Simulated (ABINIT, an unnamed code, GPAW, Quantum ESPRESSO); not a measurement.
## Hf2HC (R-3m, 4 atoms in the cell) computed with different codes at matched settings

Self-consistent single point, at a second geometry (lattice scaled by 0.98). First geometry:

```
CELL_PARAMETERS angstrom
      1.67971     0.96978     5.28561
     -1.67971     0.96978     5.28561
      0.00000    -1.93956     5.28561
ATOMIC_POSITIONS crystal
  Hf 0.75545 0.75545 0.75545
  Hf 0.24455 0.24455 0.24455
  H  0.00000 0.00000 0.00000
  C  0.50000 0.50000 0.50000
```

Shared settings, as the unnamed code writes them: kpoints.mp_grid.grid = 11 11 11; scf.occupations.method = gaussian; scf.occupations.width = 0.272 eV. Potentials and cutoffs stand in the table.

| code | model | ΔF from the first geometry (meV/atom) | pressure (GPa) | largest force (eV/Å) | cutoff |
|---|---|---|---|---|---|
| unnamed code | PBEsol, PAW files made with PBE | -38.3 | -2.92 | 0.011 | 420 eV |
| Quantum ESPRESSO | PBEsol, GBRV 1.5 ultrasoft (PBESOL) pseudopotentials | -36.9 | -3.17 | 0.018 | 40 Ry |
| ABINIT | PBEsol, norm-conserving pseudopotentials (PseudoDojo nc-sr-04 PBEsol standard) | -37.5 | -2.59 | 0.037 | 41 Ha |
| GPAW | PBEsol, GPAW PAW datasets PBEsol (made by gpaw-setup) | -34.3 | – | 0.056 | 950 eV |

For Quantum ESPRESSO (by 0.7 GPa) the energy change implies a higher mean pressure, against the two pressures, than for the other programs: a sign of finite-basis (Pulay) stress.

A dash marks a value that a program does not give, or that is left out as unsure.

On the unnamed code's run: spin-orbit coupling is off.

The spread over the programs that give each value: ΔF from the first geometry within 4.0 meV/atom; pressure within 0.58 GPa; largest force within 0.045 eV/Å.

The unnamed code's pressure is given at a fixed set of plane waves, as the other plane-wave codes print theirs; with its correction for the finite basis it is -2.77 GPa. The pressure of GPAW is left out: its cutoff lies under the one at which its stress was checked.

The starting cell comes from a database of computed structures (which also holds hypothetical and non-ambient phases and stackings), without a prior relaxation at this level. Its lattice was rescaled by a random factor within 2.5 % of one. For this run, on top of that: lattice scaled by 0.98.

Left out of this page: Elk (not drawn, or without a comparable value).

Keys are those of the unnamed code.
